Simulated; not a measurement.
End structure of Ti on the 1x1 (110) surface of 3C silicon carbide (cut with top plane C + Si), one in a 2x2 cell, started at the site 'top Si':

Host crystal: 3C silicon carbide, with a band gap (PBE, scalar-relativistic without spin-orbit coupling).

```yaml
crystal:
  lattice:
    - [6.19426, 0.00000, 0.00000]
    - [0.00000, 8.76000, 0.00000]
    - [0.00000, 0.00000, 27.00000]
  atoms:
    - { symbol: C, position: [0.00000, 0.36841, 0.35704] }
    - { symbol: C, position: [0.00000, 0.86841, 0.35704] }
    - { symbol: C, position: [0.50000, 0.36841, 0.35704] }
    - { symbol: C, position: [0.50000, 0.86841, 0.35704] }
    - { symbol: Si, position: [0.25000, 0.27125, 0.36602] }
    - { symbol: Si, position: [0.25000, 0.77125, 0.36602] }
    - { symbol: Si, position: [0.75000, 0.27125, 0.36602] }
    - { symbol: Si, position: [0.75000, 0.77125, 0.36602] }
    - { symbol: C, position: [0.25000, 0.11854, 0.41341] }
    - { symbol: C, position: [0.25000, 0.61854, 0.41341] }
    - { symbol: C, position: [0.75000, 0.11854, 0.41341] }
    - { symbol: C, position: [0.75000, 0.61854, 0.41341] }
    - { symbol: Si, position: [0.00000, 0.99658, 0.41191] }
    - { symbol: Si, position: [0.00000, 0.49658, 0.41191] }
    - { symbol: Si, position: [0.50000, 0.99658, 0.41191] }
    - { symbol: Si, position: [0.50000, 0.49658, 0.41191] }
    - { symbol: C, position: [0.00000, 0.37268, 0.47117] }
    - { symbol: C, position: [0.00000, 0.87268, 0.47117] }
    - { symbol: C, position: [0.50000, 0.37268, 0.47117] }
    - { symbol: C, position: [0.50000, 0.87268, 0.47117] }
    - { symbol: Si, position: [0.25000, 0.24764, 0.47189] }
    - { symbol: Si, position: [0.25000, 0.74764, 0.47189] }
    - { symbol: Si, position: [0.75000, 0.24764, 0.47189] }
    - { symbol: Si, position: [0.75000, 0.74764, 0.47189] }
    - { symbol: C, position: [0.25003, 0.12166, 0.52870] }
    - { symbol: C, position: [0.24994, 0.62066, 0.52887] }
    - { symbol: C, position: [0.74997, 0.12166, 0.52870] }
    - { symbol: C, position: [0.75006, 0.62066, 0.52887] }
    - { symbol: Si, position: [0.00000, 0.99667, 0.52778] }
    - { symbol: Si, position: [0.00000, 0.49736, 0.52806] }
    - { symbol: Si, position: [0.50000, 0.99672, 0.52783] }
    - { symbol: Si, position: [0.50000, 0.49512, 0.52980] }
    - { symbol: C, position: [0.00000, 0.37196, 0.58828] }
    - { symbol: C, position: [0.00000, 0.87419, 0.58492] }
    - { symbol: C, position: [0.50000, 0.36596, 0.58971] }
    - { symbol: C, position: [0.50000, 0.86728, 0.58343] }
    - { symbol: Si, position: [0.24459, 0.24436, 0.58606] }
    - { symbol: Si, position: [0.24820, 0.74766, 0.58641] }
    - { symbol: Si, position: [0.75541, 0.24436, 0.58606] }
    - { symbol: Si, position: [0.75180, 0.74766, 0.58641] }
    - { symbol: C, position: [0.25513, 0.11431, 0.64466] }
    - { symbol: C, position: [0.24824, 0.63197, 0.64321] }
    - { symbol: C, position: [0.74487, 0.11431, 0.64466] }
    - { symbol: C, position: [0.75176, 0.63197, 0.64321] }
    - { symbol: Si, position: [0.00000, 0.01143, 0.63813] }
    - { symbol: Si, position: [0.00000, 0.53391, 0.63483] }
    - { symbol: Si, position: [0.50000, 0.97623, 0.64203] }
    - { symbol: Si, position: [0.50000, 0.52678, 0.64742] }
    - { symbol: Ti, position: [0.50000, 0.25229, 0.66512] }
```

Set-up: 49 atoms, 7.7 Å thick at the start under the adsorbate (thin: gaps and levels are the slab's own); mesh 3x3x1; 0.01 eV smearing; dipole correction on; 24 atoms held, the rest relaxed; held to the start's symmetry, so lower structures may exist; spin-polarised, ending with about 0.2 μB a cell; orders that need a larger cell were not tried, no spin-orbit, no U, no dispersion correction. At the end it is bonded to 3 C + 4 Si. In PBE it is, or lies within 0.03 eV of, the lowest of the starts that converged.

A negative adsorption energy means that the adsorbate is more stable on the surface than in its reference.

Q: What is the computed change of the step from the bottom to the top vacuum level, against the clean slab (unnamed code with PBE)?

A: -1.32 eV

Q: Predict the adsorption energy against an atom of hcp Ti from PBE.

A: -0.010 eV
